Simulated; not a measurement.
Start of a relaxation of GaN-ML on WS2 (WS2 trigonal-prismatic (1H); with S of the lower layer towards Ga/N of the upper; GaN-ML a predicted or substrate-bound sheet, here free; layers strained to one cell):

```yaml
crystal:
  lattice:
    - [3.15936, 0.00000, 0.00000]
    - [-1.57968, 2.73608, 0.00000]
    - [0.00000, 0.00000, 24.49000]
  atoms:
    - { symbol: S, position: [0.66667, 0.33333, 0.36750] }
    - { symbol: W, position: [0.33333, 0.66667, 0.43160] }
    - { symbol: S, position: [0.66667, 0.33333, 0.49571] }
    - { symbol: Ga, position: [0.66667, 0.33333, 0.63250] }
    - { symbol: N, position: [0.00000, 0.00000, 0.63250] }
```

All values below come from PBE (plane waves to 420 eV, PAW). No spin–orbit coupling. Its k-point mesh 12×12×1, Fermi–Dirac width 0.01 eV. A dipole correction is on.

Without a dispersion term the force test is met over a range of spacings. Held fixed: the whole cell; free forces relaxed under 0.012 eV/Å.

Problem. What does it relax into, and how much energy is released?

Solution. The energy falls by 0.015 eV, and the end has space group P3m1, which the start had and the run cannot lower; the largest move of an atom within the cell is 0.322 Å (N5).

```yaml
crystal:
  lattice:
    - [3.15936, 0.00000, 0.00000]
    - [-1.57968, 2.73608, 0.00000]
    - [0.00000, 0.00000, 24.49000]
  atoms:
    - { symbol: S, position: [0.66667, 0.33333, 0.35835] }
    - { symbol: W, position: [0.33333, 0.66667, 0.42292] }
    - { symbol: S, position: [0.66667, 0.33333, 0.48747] }
    - { symbol: Ga, position: [0.66667, 0.33333, 0.64544] }
    - { symbol: N, position: [0.00000, 0.00000, 0.64564] }
```
